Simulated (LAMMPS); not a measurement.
Amorphous carbon quenched from the melt at fixed density, from 5500 K to 300 K at 5×10¹³ K/s, with 512 atoms. The box holds each glass stretched: at 300 K the pressure is about −11 GPa at 1.8 to 2.2 g/cm³ and −8 GPa at 2.4 g/cm³, so the bond lengths and energies are those of glasses under tension.

Method: classical MD, pair style tersoff, file SiCGe.tersoff (SiCGe.tersoff-Si(D)-C); code LAMMPS.

| density (g/cm³) | coordination number | first peak of g(r) | most common C-C-C angle | energy above diamond |
|---|---|---|---|---|
| 1.8 | 2.98 (counted to 1.98 Å) | 1.50 Å, height 8.2 | at the 3° bin centred on 118.5°, after smoothing over three bins (mean of all 119°) | 0.433 eV/atom |
| 2 | 3.04 (counted to 1.98 Å) | 1.50 Å, height 6.9 | at the 3° bin centred on 118.5°, after smoothing over three bins (mean of all 118°) | 0.404 eV/atom |
| 2.2 | 3.07 (counted to 1.94 Å) | 1.50 Å, height 6.3 | at the 3° bin centred on 118.5°, after smoothing over three bins (mean of all 117°) | 0.380 eV/atom |
| 2.4 | 3.11 (counted to 1.94 Å) | 1.50 Å, height 6.4 | at the 3° bin centred on 118.5°, after smoothing over three bins (mean of all 117°) | 0.330 eV/atom |

Caution: the crystal lost its order only once it was widened to the density of each row.

Caution: at ambient pressure real C sublimes or decomposes before or as it melts, so this liquid is the model's.
